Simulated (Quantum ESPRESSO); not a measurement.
A working Quantum ESPRESSO input for a sheet of SnO (4 atoms in the cell) (DFT, PBE, plane waves, PseudoDojo standard norm-conserving (PBE) pseudopotentials):

```fortran
&CONTROL
    calculation = 'scf'
    outdir = './tmp'
    pseudo_dir = './'
    tprnfor = .true.
    tstress = .true.
/
&SYSTEM
    ibrav = 0
    nat = 4
    ntyp = 2
    ecutwfc = 85
    occupations = 'smearing'
    smearing = 'fd'
    degauss = 0.0073499
/
&ELECTRONS
    conv_thr = 1.0e-11
    mixing_beta = 0.3
/
ATOMIC_SPECIES
Sn   118.7100  Sn.upf
O     15.9990  O.upf
CELL_PARAMETERS {angstrom}
   3.72898300     0.00000000     0.00000000
   0.00000000     3.72898300     0.00000000
   0.00000000     0.00000000    16.22535400
ATOMIC_POSITIONS {crystal}
Sn    0.50000000    0.00000000    0.56857600
Sn    0.00000000    0.50000000    0.43142400
O     0.00000000    0.00000000    0.50000000
O     0.50000000    0.50000000    0.50000000
K_POINTS {automatic}
5 5 1  0 0 0
```

The run converged in 16 iterations: free energy E − TS -5190.8334 eV; top of the valence band (on the code's own zero) -0.96 eV; gap on the k-point mesh 3.04 eV; pressure averaged over the cell with its vacuum 3.51 GPa; largest force (vector length) 2.060 eV/Å. Each of these slips is then made, one at a time:

(1)
```diff
-ATOMIC_POSITIONS {crystal}
+ATOMIC_POSITIONS {direct}
```

(2)
```diff
-   3.72898300     0.00000000     0.00000000
-   0.00000000     3.72898300     0.00000000
-   0.00000000     0.00000000    16.22535400
+   3.73000000     0.00000000     0.00000000
+   0.00000000     3.73000000     0.00000000
+   0.00000000     0.00000000    16.23000000
```

Problem. Predict the outcome of each change.

Solution. 
(1) A value that the program does not know. The program stopped before any SCF iteration.
```
Error in routine read_cards (1):
unknown option for ATOMIC_POSITION: ATOMIC_POSITIONS {DIRECT}
```

(2) The cell lengths are rounded to two decimals; the cell stays tetragonal and keeps its symmetry. The run converged in 16 iterations without an error; against the sound input the free energy goes down by 1.0 meV/atom, the largest force goes from 2.060 to 2.044 eV/Å and the gap on the mesh moves little (3.040 to 3.039 eV).

The starting cell was generated: these elements placed on a structure prototype, without a prior relaxation; it need not be a known phase or ordering of this composition. In the base run, forces exceed 1 eV/Å.

Left out of this page: 4 runs of the series outside the window shown, repeating another row's setting, or not comparable; 1 run of the series stopped by limits of time or memory.
